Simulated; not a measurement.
**CdO: alloy series**

Base system: CdO in the rock salt structure (space group Fm-3m, No. 225; a = 4.768 Å).

The other end (x = 1) is FeO in the rock salt structure (space group Fm-3m, No. 225; ferromagnetic): 10.01 Å³/atom, gap zero.

Fe replaces a fraction x of Cd; each row is one arrangement (x, atoms in the cell, starting space group or random), fully relaxed.

Level of theory: PBE, scalar-relativistic without spin-orbit coupling, earlier PAW set.

Notes on the quantities. mixing energy: to 0.01 eV only: unlike meshes or grids; deviation of the volume from the linear: Vegard-type) interpolation.

| variant | mixing energy | density | largest site moment | deviation of the volume from the linear |
|---|---|---|---|---|
| base | – | 7.87 g/cm³ | 0.00 μB | – |
| x(Fe) = 0.25, 8 atoms, Cmmm | [?] | 7.32 g/cm³ | 3.36 μB | +2.4 % |
| x(Fe) = 0.333, 6 atoms, P-3m1 | +0.05 eV/atom | 7.33 g/cm³ | [?] | +0.3 % |
| x(Fe) = 0.75, 8 atoms, I4/mmm | +0.12 eV/atom | 6.46 g/cm³ | 3.44 μB | +1.4 % |

**Question.** Fill in the withheld entries from the trend.

**Answer.** 
- x(Fe) = 0.25, 8 atoms, Cmmm, mixing energy: +0.04 eV/atom
- x(Fe) = 0.333, 6 atoms, P-3m1, largest site moment: 3.51 μB

These are small ordered cells, not random alloys; other orderings at the same x differ. No phonon test of stability was made. No Hubbard U is applied and the magnetic state is the run's own (Cd3FeO4 ferromagnetic; FeO ferromagnetic; Cd2FeO3 ferromagnetic; CdFe3O4 ferromagnetic); small cells can't hold the antiferromagnetic order that many such compounds have, so gaps and moments can be off. Spin-polarised in the final run: Cd3FeO4, FeO, Cd2FeO3 and CdFe3O4; the other runs are not. In its common phase, real FeO is an antiferromagnetic insulator at low temperature. A zero or small gap of CdO can be the functional's error rather than a property of the material.
